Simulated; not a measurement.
Start from BP in the zinc blende structure (space group F-43m, No. 216).

```yaml
crystal:
  lattice:
    - [0.00000, 2.26010, 2.26010]
    - [2.26010, 0.00000, 2.26010]
    - [2.26010, 2.26010, 0.00000]
  atoms:
    - { symbol: B, position: [0.00000, 0.00000, 0.00000] }
    - { symbol: P, position: [0.25000, 0.25000, 0.25000] }
```

Cartesian axes are those of the cell as printed.

Calculations: PBEsol (PAW, spin-orbit coupling left out).

Strains are applied to the cell and any free atomic positions relax; under biaxial strain the out-of-plane vector relaxes too.

One change was made to it. Results:

```json
[
 {"quantity": "energy relative to the base (free energy F)", "base": "0 meV/atom", "after": "+0.7 meV/atom"},
 {"quantity": "smallest direct gap", "base": "3.38 eV", "after": "3.35 eV"},
 {"quantity": "band gap", "base": "1.11 eV", "after": "1.06 eV"}
]
```

Problem. Which of these changes matches the shifts?
A) biaxial strain +1.00 %, plane normal [001], relaxed out of plane
B) biaxial strain −1.00 %, plane normal [001], relaxed out of plane
C) biaxial strain −2.00 %, plane normal [001], relaxed out of plane
D) biaxial strain −0.50 %, plane normal [001], relaxed out of plane

Solution. D, biaxial strain −0.50 %, plane normal [001], relaxed out of plane. For comparison, the band gap in the other runs: biaxial strain −1.00 %, plane normal [001], relaxed out of plane gives 0.98 eV; biaxial strain +1.00 %, plane normal [001], relaxed out of plane gives 0.93 eV; biaxial strain −2.00 %, plane normal [001], relaxed out of plane gives 0.84 eV.

No phonon test of stability was made.
